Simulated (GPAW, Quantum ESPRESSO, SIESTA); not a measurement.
# One structure in several programs: MoS2 (P6_3/mmc, 6 atoms in the cell)

Self-consistent single point. The Mo atoms of neighbouring layers lie directly above each other here, unlike in the usual 2H-MoS2 of the same space group, where Mo lies above S.

```yaml
crystal:
  lattice:
    - [3.21028, 0.00000, 0.00000]
    - [-1.60514, 2.78018, 0.00000]
    - [0.00000, 0.00000, 13.28118]
  atoms:
    - { symbol: Mo, position: [0.00000, 0.00000, 0.25000] }
    - { symbol: Mo, position: [0.00000, 0.00000, 0.75000] }
    - { symbol: S, position: [0.33333, 0.66667, 0.36774] }
    - { symbol: S, position: [0.66667, 0.33333, 0.63226] }
    - { symbol: S, position: [0.66667, 0.33333, 0.86774] }
    - { symbol: S, position: [0.33333, 0.66667, 0.13226] }
```

Shared settings, as Quantum ESPRESSO writes them: occupations = fixed; K_POINTS = automatic 6 6 2 0 0 0. Potentials and cutoffs stand in the table.

```
code                                                                                                                                  model  pressure (GPa)  largest force (eV/Å)  gap on the mesh (eV)       cutoff
----------------  -------------------------------------------------------------------------------------------------------------------------  --------------  --------------------  --------------------  -----------
Quantum ESPRESSO                                                          PBE+U, PseudoDojo standard norm-conserving (PBE) pseudopotentials           -1.60                 0.200                 0.967        80 Ry
SIESTA            GGA PBE+U, numerical atomic orbitals DZP, PseudoDojo PBE standard norm-conserving potentials (rewritten from UPF to PSML)           -2.20                 0.003                 1.050  grid 300 Ry
GPAW                                                                                         PBE+U, GPAW PAW datasets PBE (gpaw-data 1.0.1)           -0.49                 0.094                 0.881       600 eV
```

Hubbard term: U Mo-4d 5 eV (on ortho-atomic projectors in Quantum ESPRESSO).

Gaps are read on the mesh.

On Quantum ESPRESSO's run: spin polarisation is off. The U value is a test value, and with U on an open shell several self-consistent states can exist.

The spread over the programs that give each value: pressure within 1.71 GPa; largest force within 0.197 eV/Å; gap on the mesh within 0.169 eV.

SIESTA uses small atom-centred bases, whose incompleteness enters pressures, forces and empty levels differently from a plane-wave cutoff. The same U acts on different projectors in each program, which moves gaps, moments and pressures. In the pressure, SIESTA (by 1.15) lies more than 1 GPa from the median of the plane-wave programs. In the gap, SIESTA (by 0.125) lies more than 0.12 eV from the median of the plane-wave programs. In the force vectors, SIESTA (by 0.150) lies more than 0.08 eV/Å from the median of the plane-wave programs.

The starting cell comes from a database of computed structures (which also holds hypothetical and non-ambient phases and stackings), without a prior relaxation at this level. Its lattice was rescaled by a random factor within 2.5 % of one.

Left out of this page: unnamed code (on a method kept out of this collection).
